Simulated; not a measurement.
Band offsets of CdSe against ZnSe

Offsets in eV, CdSe less ZnSe, by the potential line-up in superlattices of n layers of ZnSe and m of CdSe; unequal periods and cells without a usable line-up are left out; lattices are PBE's; HSE06 edges stand on the PBE line-up; where a layer carries a field, the mean of both interfaces. Materials are held in the type named, stable or not.

Values marked by level come from PBE (plane waves to 420 eV, PAW); HSE06 (plane waves to 420 eV, PAW). Geometries and values that name no level are of the first. No spin–orbit coupling; PBE gaps are too small against experiment. HSE06 ran on meshes of its own (6×6×3); its edges and gaps are taken over the mesh and over extra points off it, mostly where PBE has its edges.

```csv
type and plane,in-plane lattice,n/m,interfaces,ΔEv PBE,ΔEc PBE,ΔEv HSE06,ΔEc HSE06
(1) wurtzite (0001),CdSe +2 %,6/6,plain,+0.12,–,+0.13,–
(2) wurtzite (0001),CdSe +3 %,6/6,plain,+0.15,–,+0.15,–
(3) wurtzite (0001),CdSe,6/6,plain,+0.07,–,+0.07,–
(4) wurtzite (0001),CdSe,7/7,plain,+0.08,–,+0.08,–
(5) wurtzite (0001),ZnSe,6/6,plain,___,–,___,–
(6) wurtzite (10-10),CdSe,4/4,plain,-0.17,–,–,–
(7) wurtzite (10-10),ZnSe,4/4,plain,+0.31,–,–,–
(8) wurtzite (10-10),ZnSe,5/5,plain,+0.31,–,–,–
```

Task: Fill in the missing entries.

Result: 
- (5) wurtzite (0001), ΔEv PBE: +0.41
- (5) wurtzite (0001), ΔEv HSE06: +0.48
